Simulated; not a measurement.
Consider CdS in the zinc blende structure (space group F-43m, No. 216; a = 5.824 Å). Axes: x, y, z lie along the cube axes.

Computed with PBEsol, no spin-orbit coupling.

For the base:

| Item | Result |
|---|---|
| Volume per atom | 24.70 Å³ |
| Valence-band top at Γ | 0.00, 0.00, 0.00 eV |
| Gap character | direct at Γ |
| Band gap | 1.01 eV |
| Electron mass | 0.11 mₑ (at Γ) |

One thing is altered: tensile biaxial strain of 0.50 % in the plane normal to [001], as in epitaxy on a mismatched substrate; the out-of-plane cell vector and the atoms relax.

Task: How does this affect the volume per atom, valence-band top at Γ, gap character, band gap and electron mass?

Result: The volume per atom increases by 0.06 Å³, from 24.70 Å³ to 24.76 Å³; the valence-band top at Γ (three highest levels, from the VBM) changes from 0.00, 0.00, 0.00 eV to 0.00, -0.04, -0.04 eV; the gap character stays direct at Γ; the band gap drops by 0.03 eV, from 1.01 eV to 0.98 eV; the electron mass is still 0.11 mₑ (at Γ).

Effective masses come from finite differences of ±0.01 Å⁻¹. No phonon test of stability was made. k-point labels follow each cell's own Brillouin zone.
